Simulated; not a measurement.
**TaC, response to strain**

Consider TaC in the rock salt structure (space group Fm-3m, No. 225; relaxed with 0.1 eV smearing).

```
TaC
1.0
    0.00000     2.23141     2.23141
    2.23141     0.00000     2.23141
    2.23141     2.23141     0.00000
C Ta
1 1
Direct
  0.00000   0.00000   0.00000
  0.50000   0.50000   0.50000
```

Cartesian axes are those of the cell as printed.

Strains are applied to the cell and any free atomic positions relax; under biaxial strain the out-of-plane vector relaxes too; under stress the whole cell relaxes.

The values are results of r2SCAN, PAW, 500 eV (no SOC), earlier PAW set, not measurements.

Notes on the quantities. pressure: mean of the normal stresses, compression positive; energy relative to the base: free energy F.

```csv
variant,pressure,volume per atom,energy relative to the base,space group
base,0.0 GPa,11.11 Å³,0 meV/atom,Fm-3m (No. 225)
"biaxial strain −3.51 %, plane normal [001], relaxed out of plane",24.2 GPa,[?],+81 meV/atom,I4/mmm (No. 139)
"biaxial strain −0.66 %, plane normal [001], relaxed out of plane",[?],10.99 Å³,+2.6 meV/atom,I4/mmm (No. 139)
"biaxial strain +1.73 %, plane normal [111], relaxed out of plane",-7.2 GPa,11.36 Å³,+13 meV/atom,R-3m (No. 166)
"biaxial strain +4.61 %, plane normal [111], relaxed out of plane",-17.3 GPa,11.78 Å³,+88 meV/atom,R-3m (No. 166)
isotropic strain +1.74 %,-15.7 GPa,11.70 Å³,+30 meV/atom,Fm-3m (No. 225)
isotropic strain +5.07 %,-36.8 GPa,12.89 Å³,+0.232 eV/atom,Fm-3m (No. 225)
uniaxial strain ε_zz = −4.29 %,17.8 GPa,10.63 Å³,+56 meV/atom,I4/mmm (No. 139)
"uniaxial stress, 8 GPa compression along x",–,11.03 Å³,[?],I4/mmm (No. 139)
tensor shear ε_xy = −2.13 %,0.2 GPa,11.11 Å³,+12 meV/atom,Immm (No. 71)
```

### Question
Complete the table.

### Answer

- biaxial strain −3.51 %, plane normal [001], relaxed out of plane, volume per atom: 10.48 Å³
- biaxial strain −0.66 %, plane normal [001], relaxed out of plane, pressure: 3.8 GPa
- uniaxial stress, 8 GPa compression along x, energy relative to the base: +2.9 meV/atom

Stability under load was not tested beyond the relaxation. All final runs are without spin polarisation. An odd electron count without spin: TaC.
